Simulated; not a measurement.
# hcp Ti (1 0 0) on Si0.5Ge0.5, ordered in pairs of (001) planes (0 0 1), P on 5 of 5 substrate sites at each interface (film strained to the substrate, started from cuts of the bulks and a machine-learned relaxation; slabs Ge20P10Si30 and Ti48, which can lie off the formulas)

A periodic stack without vacuum, hcp Ti (1 0 0) on Si0.5Ge0.5, ordered in pairs of (001) planes (0 0 1), P on 5 of 5 substrate sites at each interface (film strained to the substrate, started from cuts of the bulks and a machine-learned relaxation; slabs Ge20P10Si30 and Ti48, which can lie off the formulas): substrate slab Ge20P10Si30, film Ti48, surface cells [[0, -1], [5, 2]] and [[2, 0], [1, 3]], film strained by -4.7 and +0.3 %, outermost planes Ge/Ge and Ti/Ti as cut, which need not be the usual terminations and can put a slab off its formula.

The start was prepared with a machine-learned potential, and the result is one local minimum, with the in-plane cell held and forces under 0.04 eV/Å; the film can end far from its bulk form.

These are PBE (plane waves to 420 eV, PAW) values and carry that method's errors. No spin–orbit coupling; the runs are not spin-polarised; PBE gaps are too small against experiment. Its k-point mesh 5×2×1, Fermi–Dirac width 0.05 eV.

| Item | Result |
|---|---|
| interface area | 78.5 Å² |
| period | 25.24 Å |
| heights between the outermost atoms of the two slabs at the two interfaces (negative: the slabs have mixed and overlap in height) | -2.37 and -2.24 Å |
| P–Ti contacts across the interfaces within 1.22 times the sum of covalent radii | 66, mean 2.52 Å |
| Si–Ti contacts across the interfaces within 1.22 times the sum of covalent radii | 58, mean 2.74 Å |
| Ge–Ti contacts across the interfaces within 1.22 times the sum of covalent radii | 1, mean 3.05 Å |

```
CELL_PARAMETERS angstrom
      5.59570     0.00676     0.25939
      2.82302    13.99863    -0.50593
      2.67627     0.47661    25.39748
ATOMIC_POSITIONS crystal
  Ge 0.10064 0.94354 0.15501
  Ge 0.49238 0.16420 0.16435
  Ge 0.89355 0.36484 0.16249
  Ge 0.29662 0.55348 0.15639
  Ge 0.67971 0.74141 0.15562
  P  0.77536 0.03940 0.94652
  P  0.14499 0.25945 0.98744
  P  0.48539 0.52573 0.99119
  P  0.92540 0.69492 0.95318
  P  0.39851 0.88839 0.01964
  Ge 0.93750 0.95956 0.37595
  Ge 0.33650 0.16808 0.37900
  Ge 0.73151 0.36591 0.38696
  Ge 0.12345 0.56902 0.38701
  Ge 0.53270 0.76300 0.38180
  Ge 0.76148 0.05386 0.21613
  Ge 0.15081 0.26681 0.22273
  Ge 0.54248 0.46161 0.22017
  Ge 0.94959 0.65242 0.21621
  Ge 0.34590 0.84783 0.21700
  P  0.88866 0.95807 0.61086
  P  0.25109 0.17792 0.65226
  P  0.61604 0.33354 0.58006
  P  0.10044 0.52241 0.64833
  P  0.54587 0.69305 0.61179
  Ge 0.60546 0.06720 0.43442
  Ge 0.98617 0.25854 0.44531
  Ge 0.39195 0.47591 0.44576
  Ge 0.77645 0.67138 0.44620
  Ge 0.18714 0.86591 0.43818
  Si 0.45650 0.97695 0.09086
  Si 0.80937 0.16492 0.02318
  Si 0.39683 0.26332 0.05004
  Si 0.80114 0.51069 0.04913
  Si 0.05430 0.80903 0.01021
  Si 0.21784 0.14509 0.10061
  Si 0.80222 0.23618 0.11170
  Si 0.14013 0.44997 0.10179
  Si 0.51690 0.64721 0.09313
  Si 0.86078 0.85835 0.10317
  Si 0.51404 0.95471 0.26988
  Si 0.91369 0.16164 0.27274
  Si 0.30811 0.36749 0.27816
  Si 0.70941 0.56004 0.27585
  Si 0.10807 0.75301 0.27297
  Si 0.18016 0.06083 0.32356
  Si 0.57909 0.26624 0.32698
  Si 0.96766 0.46552 0.33141
  Si 0.36642 0.66057 0.32805
  Si 0.77106 0.85665 0.32333
  Si 0.28811 0.99539 0.48733
  Si 0.88351 0.10698 0.49449
  Si 0.17208 0.36624 0.49718
  Si 0.53833 0.57683 0.50762
  Si 0.92779 0.78312 0.49795
  Si 0.25001 0.05292 0.57850
  Si 0.52297 0.24841 0.51204
  Si 0.96323 0.40802 0.58922
  Si 0.23216 0.70515 0.55391
  Si 0.64690 0.95306 0.54602
  Ti 0.47393 0.99877 0.66024
  Ti 0.94958 0.07303 0.66891
  Ti 0.82870 0.27914 0.65663
  Ti 0.69502 0.62013 0.69135
  Ti 0.29594 0.34770 0.66422
  Ti 0.14046 0.68945 0.66027
  Ti 0.63917 0.14612 0.59098
  Ti 0.08830 0.22363 0.55849
  Ti 0.93048 0.58775 0.56808
  Ti 0.81747 0.80204 0.59814
  Ti 0.51307 0.51401 0.60469
  Ti 0.29851 0.86273 0.59916
  Ti 0.24430 0.97876 0.75727
  Ti 0.70951 0.02536 0.77182
  Ti 0.51103 0.35635 0.77348
  Ti 0.34392 0.69061 0.79262
  Ti 0.02875 0.36047 0.77846
  Ti 0.86198 0.70600 0.76517
  Ti 0.01256 0.17803 0.74642
  Ti 0.53301 0.18412 0.71838
  Ti 0.24108 0.52451 0.73371
  Ti 0.46422 0.80265 0.69917
  Ti 0.77692 0.44727 0.69842
  Ti 0.93681 0.87571 0.69953
  Ti 0.01305 0.04030 0.85192
  Ti 0.49417 0.03568 0.88017
  Ti 0.09388 0.34148 0.90062
  Ti 0.78793 0.69118 0.86760
  Ti 0.56879 0.41349 0.90303
  Ti 0.25313 0.76584 0.90023
  Ti 0.77853 0.23871 0.84197
  Ti 0.31367 0.19238 0.82612
  Ti 0.16250 0.51036 0.83668
  Ti 0.99911 0.85654 0.82118
  Ti 0.68055 0.52424 0.80810
  Ti 0.51196 0.86196 0.82769
  Ti 0.38204 0.07079 0.00479
  Ti 0.89641 0.98885 0.03540
  Ti 0.73321 0.35515 0.00612
  Ti 0.50996 0.70618 0.99669
  Ti 0.21557 0.41593 0.00311
  Ti 0.09178 0.63004 0.03425
  Ti 0.56204 0.21876 0.94087
  Ti 0.07641 0.14513 0.92911
  Ti 0.88845 0.52777 0.94190
  Ti 0.72795 0.87017 0.93663
  Ti 0.33222 0.59577 0.91120
  Ti 0.19758 0.93569 0.94009
```
